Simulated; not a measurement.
A periodic model of molten Si₈₀O₄₀: The frame is taken from the liquid, at a set temperature of 3200 K (mean kinetic temperature of the stretch 2988 K), run with the CHGNet potential and a short-range wall. O atoms were pushed apart under 1.9 Å during the dynamics, to hinder bonds among them. The volume is set by the preparation, not predicted. It is a model cell: composition and starting density were chosen by hand, and all elements were melted together. Formal charges leave 240 electrons over. Levels lie close to the Fermi energy in this frame, and no moments were tried. The stretch lasted under a few ps.

```xyz
120
Lattice="13.1294 0.0000 0.0000 0.0000 13.1294 0.0000 0.0000 0.0000 13.1294" Properties=species:S:1:pos:R:3 pbc="T T T"
Si     0.3742     5.1776     9.4955
Si    11.1503    10.2781    12.2104
Si     9.4692     0.7258    12.0518
Si     1.2422     0.1591     6.4051
Si     2.3386     8.5813     4.0109
Si     7.2008     1.7123     6.4326
Si     1.5256     4.0093     4.6603
Si     6.4032    10.0426    11.4267
Si     4.3261     1.7915    11.6009
Si     3.2794     7.0137    12.4409
Si    11.5206     8.3818     0.8414
Si     8.3134     3.5888     5.1903
Si     8.6106    10.2167     9.8771
Si     3.2298    11.3156     9.1028
Si     5.5386     9.2185     6.7519
Si     1.4813     7.7576     0.3585
Si    10.1178     5.3506     9.5159
Si     7.5923    12.2325    11.4270
Si     4.7599     1.3562     2.2956
Si    11.6168     3.9741    10.0309
Si     6.1554     3.9655     9.5692
Si    12.4242     4.1679     3.9521
Si    11.9548     5.2013     0.1738
Si    11.4219     8.2262     4.4656
Si    12.6123    12.7826     9.8547
Si     1.7611     4.9654     7.3395
Si     8.9918     8.5664     0.3384
Si    12.9489     6.7957     3.5138
Si     9.2216    12.0721     4.0158
Si     4.2821     4.3420     0.3108
Si     1.7416     9.7499     7.3791
Si    12.5403     6.8466     7.9725
Si     4.0371     4.0610     7.2209
Si    10.3626     3.1886     4.6426
Si    11.1187     1.3347     3.7991
Si     5.0015    12.8423     9.7527
Si     4.3819    11.2886     5.1198
Si    12.3084     0.1799     5.4344
Si     8.9050    10.2275    12.1177
Si    10.1154    11.3453     8.4281
Si     7.6987     5.8097     7.4608
Si     8.4985    11.4780     6.5745
Si     2.7229     4.1500    11.4666
Si     7.7738     7.5910     3.2593
Si     8.9842     2.3169     7.7484
Si     6.8433     8.0250     0.5440
Si    11.5394     8.2083    11.3122
Si     9.6244     6.5508    11.5427
Si     0.1808    10.5079     3.1162
Si     5.1934     8.8692     3.8420
Si    12.4740     8.6407     9.2143
Si     3.7529     1.8739     6.9236
Si    10.2530     0.5287     8.9200
Si     8.7466     2.8522    11.2345
Si     0.5204    10.6706     0.6780
Si     2.6327     4.8413     9.4845
Si     2.5281     6.2956     4.9277
Si    13.0145     2.4583     6.9551
Si     2.3539     8.7944    10.6363
Si    10.2497     3.2579     1.4841
Si     9.5247     5.7902     2.0940
Si     3.7541     7.3634     8.0800
Si     0.0729     6.2484     5.8677
Si     9.6746     8.2332     6.6827
Si     2.9250    10.5038    12.5140
Si     0.3675     4.8976     2.0929
Si     2.2707     5.5830     2.8060
Si     1.9889     2.3036     2.8928
Si    12.6687     2.1204     0.9832
Si     7.8413     2.0420     1.4763
Si     2.7574    12.2310     2.9761
Si     1.2966     0.8911    11.6207
Si     6.3614    12.6730     5.8798
Si     6.7841     5.5347    12.2295
Si     3.8069     7.1279    10.3265
Si     9.9769     5.2171     6.7468
Si     8.0159    12.0828     1.2925
Si     6.4043    11.0134     9.2373
Si     4.8203     3.0941     3.9112
Si    11.3186     3.2568     7.9526
O      9.9497     8.1247     5.1498
O      5.2320     8.3367     7.9376
O      9.5818    12.4998     0.5207
O      0.1893     1.3295    12.9428
O      1.9978    11.2769     7.7870
O     12.1810     9.7324     3.7474
O      0.4693    12.6283    11.1757
O      2.8706     0.9593    11.5191
O      8.5963     9.6742     6.5106
O      2.2142    11.8248     0.0409
O      0.6315     1.7235     2.2862
O      4.9884     2.7219    10.2861
O      7.6351     3.1267     8.5529
O      8.9823     6.6682     6.5640
O      7.7272     0.5002     1.8299
O      4.0067     0.0006     2.7776
O      2.2145     1.3687     7.5828
O      8.2680     5.9792     3.1154
O      3.8284     8.3642     3.2974
O      8.5148    11.1860     2.8026
O      0.1818     9.7332     8.1410
O      7.1411     3.5905    11.1199
O     11.2200     1.5896     2.1276
O      5.2090     1.5460     0.8312
O      5.5086     4.6316    12.3296
O      6.0300     7.0812    12.1997
O      7.4232     2.3149     4.6990
O      6.2431     7.5349     3.7056
O      9.2869     1.4170     9.8333
O      1.2293     8.0125     2.7084
O     11.5779     0.7685    10.0753
O      5.6210     1.8490     7.4235
O      7.2175     4.5403     6.4345
O      5.7156     0.3206    11.0378
O      1.7308     9.4608     0.6722
O      6.9189    11.9993    13.0596
O     12.6942     7.0408    12.9241
O      1.6265    10.2298     4.0014
O      8.1345     1.7522    12.4735
O      2.8217     8.6836     7.9379
```

These are PBE, scalar-relativistic without spin-orbit coupling (plane waves to 420 eV, PAW) values and carry that method's errors. Sampling: the zone centre alone; Fermi-Dirac width 0.1 eV; no spin polarisation. One k-point is coarse where levels lie close to the Fermi energy, as here: forces can move by some tenths of an eV/Å on a denser mesh.

Problem. What static pressure (without the ions' kinetic part) does the frame have on this sampling and cutoff?

Solution. 0.48 GPa

Problem. Predict the force on each atom.

Solution. 
| atom | Fx | Fy | Fz |
|---|---|---|---|
| Si1 | -0.10 | 0.85 | -0.54 |
| Si2 | 2.05 | 0.33 | 0.76 |
| Si3 | 0.72 | -3.39 | 2.08 |
| Si4 | 1.65 | 1.23 | 1.02 |
| Si5 | -2.72 | 0.34 | -0.32 |
| Si6 | -3.07 | -1.38 | 0.24 |
| Si7 | 0.10 | -1.06 | 0.31 |
| Si8 | -0.28 | -0.62 | 0.09 |
| Si9 | 2.24 | 1.69 | -0.67 |
| Si10 | 1.03 | -1.17 | 1.28 |
| Si11 | -0.15 | -0.05 | 0.04 |
| Si12 | -1.40 | 2.55 | 2.46 |
| Si13 | 0.08 | -0.26 | -1.16 |
| Si14 | -0.38 | -0.59 | 0.02 |
| Si15 | 1.88 | 4.06 | -3.93 |
| Si16 | -1.66 | -0.17 | 0.83 |
| Si17 | -2.41 | 2.49 | -1.67 |
| Si18 | -0.26 | 0.39 | 0.48 |
| Si19 | -0.62 | 1.71 | 1.64 |
| Si20 | 1.93 | -2.10 | 2.79 |
| Si21 | 1.25 | -2.74 | 0.80 |
| Si22 | -1.24 | 0.21 | 1.24 |
| Si23 | 0.06 | 0.19 | 0.00 |
| Si24 | 1.71 | 1.11 | -0.72 |
| Si25 | 2.57 | -3.76 | -1.54 |
| Si26 | -0.64 | -0.21 | -1.41 |
| Si27 | 2.31 | -2.38 | 1.00 |
| Si28 | 1.27 | 0.16 | -0.67 |
| Si29 | 0.39 | 0.54 | 1.09 |
| Si30 | -0.77 | 0.01 | -0.49 |
| Si31 | -2.99 | -1.73 | -1.37 |
| Si32 | -1.17 | -2.05 | -0.03 |
| Si33 | -0.23 | 2.11 | 0.63 |
| Si34 | 1.79 | 1.76 | 0.00 |
| Si35 | -0.23 | -1.97 | -0.58 |
| Si36 | -0.04 | -0.90 | -2.29 |
| Si37 | 0.35 | -0.21 | 0.26 |
| Si38 | -0.53 | 0.09 | 0.34 |
| Si39 | -0.56 | 1.18 | -0.75 |
| Si40 | 0.07 | 0.41 | -0.32 |
| Si41 | -1.82 | -0.84 | 1.40 |
| Si42 | -0.16 | -2.18 | -0.46 |
| Si43 | -0.40 | -0.96 | 3.34 |
| Si44 | 1.50 | 0.85 | -1.37 |
| Si45 | -0.83 | 1.52 | 1.12 |
| Si46 | -2.27 | -0.40 | -1.48 |
| Si47 | -0.30 | -1.05 | -0.46 |
| Si48 | 0.29 | 0.39 | 0.70 |
| Si49 | 4.26 | 2.33 | -1.03 |
| Si50 | 3.41 | 1.61 | 1.59 |
| Si51 | 1.25 | 2.04 | -0.80 |
| Si52 | 0.78 | -1.01 | -0.15 |
| Si53 | 0.96 | -0.06 | -0.33 |
| Si54 | -1.33 | 2.10 | -1.05 |
| Si55 | -0.85 | 1.25 | -0.43 |
| Si56 | 1.12 | 0.97 | -1.92 |
| Si57 | -0.19 | 0.37 | 2.01 |
| Si58 | 2.20 | -1.12 | -2.01 |
| Si59 | -1.36 | 1.15 | 1.00 |
| Si60 | 0.43 | 0.11 | 0.21 |
| Si61 | 1.26 | -0.73 | -1.49 |
| Si62 | 1.08 | -1.10 | -0.81 |
| Si63 | 0.54 | -0.43 | -1.09 |
| Si64 | -0.66 | 3.45 | 4.32 |
| Si65 | 0.89 | -0.38 | -0.41 |
| Si66 | -2.22 | -0.74 | -2.26 |
| Si67 | 2.18 | -0.23 | -0.81 |
| Si68 | 1.52 | 1.15 | 1.58 |
| Si69 | -1.15 | 1.78 | 2.99 |
| Si70 | -0.36 | 1.93 | -0.97 |
| Si71 | -1.89 | -1.61 | 1.72 |
| Si72 | -3.73 | 0.69 | 1.31 |
| Si73 | 0.58 | -1.51 | 0.06 |
| Si74 | 2.78 | 2.18 | -0.33 |
| Si75 | 0.73 | -1.39 | -0.53 |
| Si76 | 2.63 | -1.08 | 1.01 |
| Si77 | 3.56 | 1.16 | -1.89 |
| Si78 | -0.20 | -0.15 | -0.46 |
| Si79 | -0.47 | -0.20 | -0.10 |
| Si80 | -2.81 | 0.21 | -0.28 |
| O81 | 1.64 | 0.64 | -5.79 |
| O82 | -1.37 | -3.65 | 3.07 |
| O83 | -2.38 | -0.19 | -0.09 |
| O84 | 2.34 | -1.83 | -3.00 |
| O85 | 2.65 | 2.71 | 1.69 |
| O86 | -5.34 | -3.25 | 3.12 |
| O87 | 1.20 | 0.82 | 0.00 |
| O88 | 1.79 | -0.77 | -0.07 |
| O89 | -0.05 | -0.09 | 0.19 |
| O90 | -1.26 | -0.93 | 0.34 |
| O91 | -1.09 | -0.28 | -1.26 |
| O92 | -0.86 | -0.45 | 0.22 |
| O93 | 0.58 | -0.33 | 0.45 |
| O94 | -1.58 | -0.20 | -0.19 |
| O95 | -0.54 | -1.44 | 1.30 |
| O96 | 2.48 | 0.69 | -1.17 |
| O97 | 0.65 | -1.30 | -1.41 |
| O98 | -0.71 | -0.34 | 1.02 |
| O99 | -2.36 | -0.27 | -1.34 |
| O100 | -1.22 | 1.17 | -1.90 |
| O101 | 0.14 | -1.17 | 0.59 |
| O102 | 2.18 | -0.03 | -1.61 |
| O103 | 0.48 | -0.08 | -1.16 |
| O104 | 0.42 | 0.10 | -2.25 |
| O105 | -2.87 | -1.16 | 1.59 |
| O106 | 1.72 | 0.14 | 1.47 |
| O107 | -1.61 | -0.48 | 1.29 |
| O108 | -2.14 | 0.10 | 1.03 |
| O109 | -3.14 | 1.63 | 1.53 |
| O110 | -0.64 | -0.24 | 1.02 |
| O111 | -2.11 | 2.17 | -0.29 |
| O112 | 0.17 | -0.13 | -1.65 |
| O113 | 1.18 | 0.06 | -2.55 |
| O114 | -0.87 | 1.57 | 2.18 |
| O115 | 0.43 | -0.48 | -0.78 |
| O116 | 0.43 | -0.30 | 1.92 |
| O117 | -0.28 | 1.18 | 0.23 |
| O118 | 0.22 | -1.35 | -0.59 |
| O119 | -0.05 | 0.25 | 0.64 |
| O120 | -1.19 | 0.76 | -0.20 |
(forces in eV/Å)
